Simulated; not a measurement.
Start of a relaxation of Bi2(Te,Se)3 alloy cell Bi6SeTe8 (tetradymite start):

```
CELL_PARAMETERS angstrom
     13.20667     0.00000     0.00000
     -6.60333    11.43731     0.00000
      0.00000    -2.54162    10.13704
ATOMIC_POSITIONS crystal
  Bi 0.13333 0.26667 0.20000
  Bi 0.13333 0.60000 0.20000
  Bi 0.13333 0.93333 0.20000
  Bi 0.46667 0.26667 0.20000
  Bi 0.46667 0.60000 0.20000
  Bi 0.46667 0.93333 0.20000
  Bi 0.80000 0.26667 0.20000
  Bi 0.80000 0.60000 0.20000
  Bi 0.80000 0.93333 0.20000
  Bi 0.20000 0.40000 0.80000
  Bi 0.20000 0.73333 0.80000
  Bi 0.20000 0.06667 0.80000
  Bi 0.53333 0.40000 0.80000
  Bi 0.53333 0.73333 0.80000
  Bi 0.53333 0.06667 0.80000
  Bi 0.86667 0.40000 0.80000
  Bi 0.86667 0.73333 0.80000
  Bi 0.86667 0.06667 0.80000
  Te 0.00000 0.00000 0.00000
  Se 0.00000 0.33333 0.00000
  Te 0.00000 0.66667 0.00000
  Te 0.33333 0.00000 0.00000
  Te 0.33333 0.33333 0.00000
  Te 0.33333 0.66667 0.00000
  Te 0.66667 0.00000 0.00000
  Te 0.66667 0.33333 0.00000
  Te 0.66667 0.66667 0.00000
  Te 0.07033 0.14067 0.63300
  Te 0.07033 0.47400 0.63300
  Te 0.07033 0.80733 0.63300
  Te 0.40367 0.14067 0.63300
  Te 0.40367 0.47400 0.63300
  Te 0.40367 0.80733 0.63300
  Te 0.73700 0.14067 0.63300
  Te 0.73700 0.47400 0.63300
  Te 0.73700 0.80733 0.63300
  Se 0.26300 0.52600 0.36700
  Te 0.26300 0.85933 0.36700
  Te 0.26300 0.19267 0.36700
  Te 0.59633 0.52600 0.36700
  Te 0.59633 0.85933 0.36700
  Te 0.59633 0.19267 0.36700
  Te 0.92967 0.52600 0.36700
  Se 0.92967 0.85933 0.36700
  Te 0.92967 0.19267 0.36700
```

Level of theory: PBE+D3(BJ) (plane waves to 420 eV, PAW). Scalar-relativistic, without spin–orbit coupling. Its k-point mesh 2×2×3, Fermi–Dirac width 0.01 eV.

Held fixed: nothing of the cell; free forces relaxed under 0.03 eV/Å.

Problem. What does it relax into, and how much energy is released?

Solution. The energy falls by 0.566 eV, and the end has space group P1.

```
CELL_PARAMETERS angstrom
     13.07479     0.00001     0.00027
     -6.53739    11.31973     0.00294
      0.00020    -2.51277    10.06429
ATOMIC_POSITIONS crystal
  Bi 0.13279 0.27336 0.19721
  Bi 0.13277 0.59165 0.19611
  Bi 0.12891 0.93164 0.20413
  Bi 0.46720 0.26796 0.20200
  Bi 0.46207 0.59818 0.20390
  Bi 0.46657 0.93286 0.20140
  Bi 0.80506 0.26840 0.19459
  Bi 0.80239 0.60534 0.20447
  Bi 0.80269 0.93156 0.20413
  Bi 0.19478 0.39731 0.80309
  Bi 0.19918 0.73347 0.79791
  Bi 0.19964 0.06617 0.79856
  Bi 0.53222 0.39990 0.79772
  Bi 0.53408 0.73350 0.79809
  Bi 0.53250 0.06545 0.80011
  Bi 0.87149 0.39944 0.80510
  Bi 0.86733 0.73451 0.80242
  Bi 0.87032 0.07321 0.80642
  Te 0.00236 0.00360 0.00353
  Se 0.00034 0.33353 0.99993
  Te 0.00172 0.66631 0.00311
  Te 0.33079 0.99957 0.00362
  Te 0.33404 0.33327 0.99967
  Te 0.33385 0.66685 0.99852
  Te 0.66782 0.99850 0.00344
  Te 0.66772 0.33695 0.00188
  Te 0.66327 0.66521 0.00323
  Te 0.06747 0.13701 0.62630
  Te 0.07120 0.47302 0.62603
  Te 0.06688 0.80616 0.62593
  Te 0.40332 0.13823 0.62532
  Te 0.39724 0.47199 0.62836
  Te 0.40226 0.80466 0.62553
  Te 0.73679 0.13987 0.62939
  Te 0.74073 0.47305 0.63202
  Te 0.74256 0.81294 0.63089
  Se 0.25999 0.52240 0.35311
  Te 0.25986 0.85334 0.37020
  Te 0.26016 0.19624 0.37062
  Te 0.59717 0.52894 0.37668
  Te 0.59697 0.85999 0.37488
  Te 0.60215 0.19580 0.36945
  Te 0.93181 0.52715 0.37262
  Se 0.92824 0.85649 0.35550
  Te 0.93129 0.19502 0.37288
```
